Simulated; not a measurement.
Adsorption energy and surface dipole of Br on the 1x1 (100) surface of rock-salt TiC (cut with top plane C + Ti), one in a 2x2 cell, started at the site 'bridge C-Ti (span 2.2 Å)', worked from the runs' numbers; total energies count from the potentials' own zero.

Host crystal: rock-salt TiC, a metal or without a clear band gap (PBE).

Computed with r2SCAN, at the PBE geometry (plane waves to 500 eV, PAW).

Model: 33-atom slab, 6.6 Å thick at the start under the adsorbate (thin: gaps and levels are the slab's own), 5x5x1 mesh, Fermi-Dirac 0.1 eV, dipole correction, single point; on the structure that PBE left under its start's symmetry; no spin, no spin-orbit, no U, no dispersion correction. At the end it is bonded to Ti. In PBE it is, or lies within 0.03 eV of, the lowest of the starts that converged; the order may differ at this level.

```json
[
 {"quantity": "slab with the adsorbate", "value": "-46913.145 eV"},
 {"quantity": "clean slab, same cell and mesh", "value": "-44119.676 eV"},
 {"quantity": "reference, ½ Br2(g)", "value": "-2792.677 eV"},
 {"quantity": "area of the cell", "value": "37.55 Å²"},
 {"quantity": "change of the step from the bottom to the top vacuum level", "value": "1.970 eV"}
]
```

### Question
What is the adsorption energy against this reference?

### Answer
E(slab + adsorbate) − E(slab) − E(reference) = -0.79 eV, so in this state the adsorbate is more stable than in the reference, at a coverage of 2.66 a nm².

### Question
What dipole does adsorption add to the slab along the outward normal (Helmholtz relation, ε₀ = 0.005526 e/(V·Å))?

### Answer
p = −ε₀·A·ΔV = -0.409 e·Å = -1.96 D; its negative end points to the vacuum, which raises the vacuum level.
